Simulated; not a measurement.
hcp Ru (0 0 1) on silicon (0 0 1), P on 2 of 5 substrate sites at each interface (film strained to the substrate, started from cuts of the bulks and a machine-learned relaxation; slabs Si56P4 and Ru72, which can lie off the formulas)

A periodic stack without vacuum, hcp Ru (0 0 1) on silicon (0 0 1), P on 2 of 5 substrate sites at each interface (film strained to the substrate, started from cuts of the bulks and a machine-learned relaxation; slabs Si56P4 and Ru72, which can lie off the formulas): substrate slab Si56P4, film Ru72, surface cells [[0, -1], [5, 1]] and [[2, 2], [0, 6]], film strained by -3.3 and +0.5 %, outermost planes Si/Si and Ru/Ru as cut, which need not be the usual terminations and can put a slab off its formula.

The start was prepared with a machine-learned potential, and the result is one local minimum, with the in-plane cell held and forces under 0.04 eV/Å; the film can end far from its bulk form.

The numbers are results of PBE (plane waves to 420 eV, PAW), not measurements. Spin–orbit coupling is left out; the runs are not spin-polarised; PBE gaps are too small against experiment. Its k-point mesh 6×2×1, Fermi–Dirac width 0.05 eV.

- interface area: 74.8 Å²
- period: 29.12 Å
- heights between the nearest atoms of the two slabs at the two interfaces: 1.61 and 1.42 Å
- Ru–Si contacts across the interfaces within 1.22 times the sum of covalent radii: 26, mean 2.56 Å
- P–Ru contacts across the interfaces within 1.22 times the sum of covalent radii: 12, mean 2.42 Å
- hole barrier (PBE): 0.25 eV
- electron barrier (PBE): 0.36 eV

```
CELL_PARAMETERS angstrom
      5.46990    -0.00034     0.03363
      8.20453    13.67335     0.23131
      1.99742     2.21250    29.16077
ATOMIC_POSITIONS crystal
  Si 0.02397 0.99804 0.08389
  Si 0.25108 0.18630 0.07307
  Si 0.16811 0.44269 0.03948
  Si 0.59914 0.60830 0.05340
  Si 0.81495 0.80943 0.07619
  P  0.13200 0.09541 0.03345
  Si 0.52431 0.25983 0.04371
  P  0.63665 0.42990 0.03649
  Si 0.56257 0.76433 0.03563
  Si 0.01099 0.89598 0.03544
  Si 0.50717 0.97037 0.17363
  Si 0.70644 0.17348 0.16592
  Si 0.87733 0.37319 0.15610
  Si 0.10264 0.57004 0.15944
  Si 0.31211 0.76598 0.16229
  Si 0.60150 0.07775 0.12587
  Si 0.79366 0.27487 0.10817
  Si 0.95090 0.49466 0.11144
  Si 0.21790 0.67684 0.11130
  Si 0.42151 0.88327 0.12580
  Si 0.99805 0.95057 0.26051
  Si 0.18745 0.15784 0.25791
  Si 0.38147 0.35560 0.25554
  Si 0.58978 0.55229 0.25533
  Si 0.79858 0.75048 0.25800
  Si 0.08766 0.06433 0.21530
  Si 0.27769 0.26811 0.20725
  Si 0.49318 0.46164 0.20739
  Si 0.70563 0.66003 0.20932
  Si 0.92011 0.85626 0.21324
  Si 0.48256 0.93520 0.35300
  Si 0.67980 0.13437 0.35115
  Si 0.87809 0.33658 0.34951
  Si 0.07042 0.53744 0.35096
  Si 0.29056 0.73354 0.35231
  Si 0.58141 0.04446 0.30477
  Si 0.77705 0.24595 0.30363
  Si 0.98077 0.44620 0.30303
  Si 0.19172 0.64284 0.30470
  Si 0.39781 0.84206 0.30597
  Si 0.97536 0.91460 0.44849
  Si 0.15894 0.11865 0.44431
  Si 0.37319 0.31885 0.44151
  Si 0.55950 0.51489 0.44462
  Si 0.78609 0.71929 0.44711
  Si 0.06980 0.02465 0.39922
  Si 0.27026 0.22624 0.39708
  Si 0.47168 0.42799 0.39509
  Si 0.67705 0.62648 0.40153
  Si 0.88556 0.82659 0.39876
  P  0.42112 0.91490 0.53917
  Si 0.54899 0.12982 0.53588
  P  0.88247 0.29468 0.53424
  Si 0.96906 0.51198 0.53554
  Si 0.42339 0.66044 0.53571
  Si 0.55047 0.01285 0.49170
  Si 0.75220 0.21306 0.49119
  Si 0.96778 0.40342 0.48760
  Si 0.17342 0.60445 0.49566
  Si 0.38398 0.80826 0.49542
  Ru 0.68552 0.02697 0.60513
  Ru 0.68537 0.19530 0.60053
  Ru 0.67228 0.36504 0.60188
  Ru 0.66871 0.53320 0.60287
  Ru 0.67548 0.69806 0.60403
  Ru 0.68731 0.86095 0.60425
  Ru 0.17999 0.02902 0.60073
  Ru 0.18464 0.19833 0.59447
  Ru 0.17005 0.36669 0.60211
  Ru 0.18492 0.53161 0.60016
  Ru 0.16816 0.69841 0.60622
  Ru 0.18068 0.86290 0.60218
  Ru 0.84290 0.90254 0.67770
  Ru 0.84106 0.07162 0.67370
  Ru 0.83637 0.23843 0.67522
  Ru 0.83715 0.40347 0.67446
  Ru 0.83988 0.57118 0.67541
  Ru 0.83314 0.73649 0.67843
  Ru 0.33656 0.90467 0.67511
  Ru 0.33424 0.07105 0.67427
  Ru 0.33883 0.23769 0.67334
  Ru 0.33300 0.40541 0.67396
  Ru 0.33289 0.57113 0.67721
  Ru 0.33855 0.73681 0.67529
  Ru 0.65938 0.00270 0.74926
  Ru 0.65979 0.16945 0.74826
  Ru 0.65808 0.33546 0.74899
  Ru 0.66115 0.50196 0.74879
  Ru 0.66007 0.66747 0.75085
  Ru 0.65825 0.83621 0.74954
  Ru 0.16060 0.00235 0.74972
  Ru 0.16027 0.16948 0.74741
  Ru 0.16103 0.33501 0.75008
  Ru 0.16016 0.50155 0.74922
  Ru 0.16033 0.66807 0.75119
  Ru 0.16185 0.83551 0.74972
  Ru 0.82080 0.87538 0.82480
  Ru 0.81858 0.04314 0.82297
  Ru 0.82177 0.20855 0.82516
  Ru 0.82098 0.37524 0.82311
  Ru 0.82016 0.54125 0.82599
  Ru 0.81975 0.70814 0.82477
  Ru 0.31958 0.87535 0.82521
  Ru 0.32189 0.04270 0.82386
  Ru 0.32050 0.20891 0.82446
  Ru 0.32157 0.37518 0.82434
  Ru 0.32136 0.54125 0.82521
  Ru 0.32110 0.70878 0.82408
  Ru 0.64735 0.97209 0.89817
  Ru 0.64033 0.14186 0.89843
  Ru 0.64612 0.30615 0.89851
  Ru 0.64638 0.47278 0.89814
  Ru 0.64036 0.63871 0.89930
  Ru 0.64918 0.80576 0.89750
  Ru 0.14224 0.97557 0.89738
  Ru 0.14695 0.14045 0.89771
  Ru 0.14082 0.30681 0.89917
  Ru 0.13907 0.47488 0.89865
  Ru 0.14854 0.63995 0.89866
  Ru 0.13833 0.80586 0.89890
  Ru 0.79896 0.84442 0.97923
  Ru 0.80642 0.01380 0.96864
  Ru 0.79529 0.18044 0.97696
  Ru 0.80566 0.34661 0.97072
  Ru 0.79142 0.51542 0.98485
  Ru 0.81075 0.67770 0.96999
  Ru 0.30086 0.84850 0.96807
  Ru 0.30938 0.01219 0.96943
  Ru 0.30456 0.18232 0.97393
  Ru 0.30165 0.34777 0.97020
  Ru 0.30431 0.51596 0.97277
  Ru 0.29510 0.68116 0.97172
```
